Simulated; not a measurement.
Ladder of methods for the band gap of P₃N₅ (C2/c, No. 15; structure not from a measured cell)

Reference value: 5.87 ± 0.2 eV (measured, temperature not stated, not corrected to a static lattice, soft X-ray emission and absorption; as tabulated in Tolhurst et al. (2016), doi:10.1002/chem.201601149).

What do LDA, PBEsol, r²SCAN, r²SCAN-D4, HSE06 give, and how far is each from the reference?


```tsv
level (code)	value (eV)	cell (Å³/atom)	difference (eV)
LDA	3.48 (indirect)	12.42	-2.39
PBEsol	3.53 (indirect)	12.42	-2.34
r²SCAN	4.10 (indirect)	12.42	-1.77
r²SCAN-D4	4.17	12.21	-1.70
HSE06	5.06	12.32	-0.81
```

Closest of these to the reference: HSE06 (-0.81 eV). Farthest off: LDA (-2.39 eV), PBEsol (-2.34 eV). Of these only HSE06 lands within 1 eV. All 5 levels lie below the reference.

Semilocal Kohn–Sham gaps run low as a rule, and all computed values are for a static lattice, while measured ones hold electron–phonon shifts unless said otherwise.  r²SCAN-D4, HSE06: the gap is read on the k mesh or supercell of the run alone and can be too large. r²SCAN-D4: the relaxation could not lower the start's symmetry, so the cell can be a saddle point above a distorted one. Values are at the PBEsol cell; r²SCAN-D4 at the level's own relaxed cell; HSE06 at the r²SCAN cell. Cutoffs and k meshes differ between the levels. The program's density-functional and Hartree–Fock values are scalar-relativistic unless marked +SOC, with PAW data made under PBE.

Differences are worked out from the printed values.

The program is a first-principles code.
